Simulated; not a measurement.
The program is run on CaTl₂O₄ (P1, 14 atoms in the cell), and the run fails. The aim is a self-consistent single point with DFT, r2SCAN, plane waves, default PAW files made with PBE.

Cell that was meant: a = 5.7564 Å, b = 5.7564 Å, c = 10.4790 Å, α = 90.00°, β = 90.00°, γ = 146.42°.

Part of the input:

Input:
```yaml
    - [1.66275000, 5.51100000, 0.00000000]
    - [0.00000000, 0.00000000, 10.47900000]
  atoms:
    - { symbol: Tl, position_ang: [0.63181507, 0.34250865, 0.07529161] }
    - { symbol: Tl, position_ang: [0.31873587, 0.60158076, 0.55976722] }
    - { symbol: Tl, position_ang: [0.38702668, 0.66597679, 0.92968640] }
    - { symbol: Tl, position_ang: [0.67501830, 0.38988672, 0.43215396] }
    - { symbol: Ca, position_ang: [0.90413361, 0.12330311, 0.24709482] }
    - { symbol: Ca, position_ang: [0.09524066, 0.87234170, 0.75625895] }
    - { symbol: O, position_ang: [0.69262516, 0.25701100, 0.62922203] }
    - { symbol: O, position_ang: [0.26276106, 0.68964654, 0.12591566] }
    - { symbol: O, position_ang: [0.32823350, 0.76028654, 0.36256292] }
    - { symbol: O, position_ang: [0.70877379, 0.27555000, 0.86787078] }
    - { symbol: O, position_ang: [-0.01749878, -0.01694081, 0.00402394] }
    - { symbol: O, position_ang: [0.00891400, 0.01382710, 0.50239470] }
    - { symbol: O, position_ang: [0.53213155, 0.49258971, 0.25769957] }
    - { symbol: O, position_ang: [0.47209131, 0.53242873, 0.75005538] }
kpoints:
  mp_grid: { grid: [5, 5, 2] }
hamiltonian:
```

Log, with long lists cut:

```
WARN basis.ecutwfc = 500 eV, the default
WARN dft: RAYON_NUM_THREADS=1 ignored (pool sized by the plan → 1); use --threads N
Pseudopotentials: kind: paw
Pseudopotential: Tl, paw, valence charge 13
Pseudopotential: Ca, paw, valence charge 10
Pseudopotential: O, paw, valence charge 6
Error: SCF: the overlap matrix is not positive definite, so this SCF or pass stopped before solving anything: energies and bands computed with it would not be physical. With PAW pseudopotential files every eigenvalue of that matrix must be above 0; at 26 of 26 k-points the lowest is not, and the worst, at k-point 1 (counted from zero), is -3.4e-1 (as computed, with no allowance for rounding). The cause is the files, the structure or the cutoff, not the eigensolver. Where the projector spheres of two atoms overlap (a projector without an augmentation charge has none), move the closest atoms apart or use files with smaller projector spheres; norm-conserving files [...]
```

Q: Read the log: what does the program object to, and what is the fix?

A: The fault is this: fractional positions typed under position_ang; here the program stops on it instead of giving results. To fix it, make label and numbers agree, by changing either. The program stopped before any SCF iteration.

On the sound input: the starting cell comes from a database of published, mostly measured structures (it also holds non-ambient and calculated ones), without a prior relaxation at this level. Its atoms were displaced at random from the sites of space group no. 63. Forces in this geometry exceed 1 eV/Å.
